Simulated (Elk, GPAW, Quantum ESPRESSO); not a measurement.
## Code comparison for PrAlCu4 (P-6m2, 6 atoms in the cell)

Self-consistent single point.

```
CELL_PARAMETERS angstrom
      5.47373     0.00000     0.00000
     -2.73686     4.74039     0.00000
      0.00000     0.00000     4.12749
ATOMIC_POSITIONS crystal
  Pr 0.00000 0.00000 0.00000
  Al 0.33333 0.66667 0.00000
  Cu 0.66667 0.33333 0.00000
  Cu 0.50092 0.00184 0.50000
  Cu 0.50092 0.49908 0.50000
  Cu 0.99816 0.49908 0.50000
```
Moments meant for the start (each program seeds them in its own way; μB, in the order of the atoms Pr Al Cu Cu Cu Cu): 2.0 0.0 0.0 0.0 0.0 0.0.

All programs got the same cell, k-point mesh and kind of occupations, and the same starting moments (in GPAW's words: spinpol = true; kpts = 4 4 5; mesh shift (steps) = 0 0 0; occupations.name = fermi-dirac; occupations.width = 0.1 eV); potentials, basis and cutoffs are each program's usual ones.

```csv
code,model,pressure (GPa),largest force (eV/Å),size of the net moment (μB/atom),k-points,cutoff
GPAW,"LDA (Perdew-Wang 92), GPAW PAW datasets LDA (gpaw-data 1.0.1)",-14.61,0.090,0.00,12,800 eV
Elk,"LDA (PW92), all-electron FP-LAPW, Elk's shipped species files, APW+lo basis with extra local orbitals",–,–,0.43,15,rgkmax 8
Quantum ESPRESSO,"LDA (PZ), SSSP 1.1.2 efficiency (PBE) pseudopotentials",-15.01,0.117,0.42,12,50 Ry
```

A dash marks a value that a program does not give, or that is left out as unsure.

The net moments differ, which can mean other magnetic states; other values may part for that reason too.

The spread over the programs that give each value: pressure within 0.40 GPa; largest force within 0.027 eV/Å; size of the net moment within 0.43 μB/atom.

The starting cell comes from a database of computed structures (which also holds hypothetical and non-ambient phases and stackings), without a prior relaxation at this level. Its lattice was rescaled by a random factor within 2.5 % of one. On GPAW's run: Spin-orbit coupling is off. The starting moments vanished: the run ended non-magnetic, which need not be the lowest state. The f electrons are in the valence without U or exact exchange, which can misplace them near the Fermi level. Spin-orbit terms, which matter for f shells, are left out. In the base run, with a pressure of about -15 GPa the cell is away from its equilibrium volume at this level.

Why do the programs differ, and what cannot be compared?

Differences of this kind can come from the potentials, where these differ, and from what each basis and cutoff leave unconverged. The valence holds different numbers of electrons (GPAW 60, Quantum ESPRESSO 92). The zero of total energies and Fermi levels follows the potentials and each program's conventions, so they are not compared here. Elk treats all electrons, but the usual bases taken here (sphere radii, linearisation, local orbitals, empty states) were not tested for convergence, so the values are no reference for the others. The same LDA comes in different parametrisations, which differ slightly. Site moments depend on each program's spheres or projections; the total moment of the cell does not. The programs reduce the same mesh by symmetry to different extents, which changes the work and not the result.

Left out of this page: unnamed code (with a known weakness of the program); FLEUR (stopped by limits of time or memory).

Keys are those of the unnamed code.
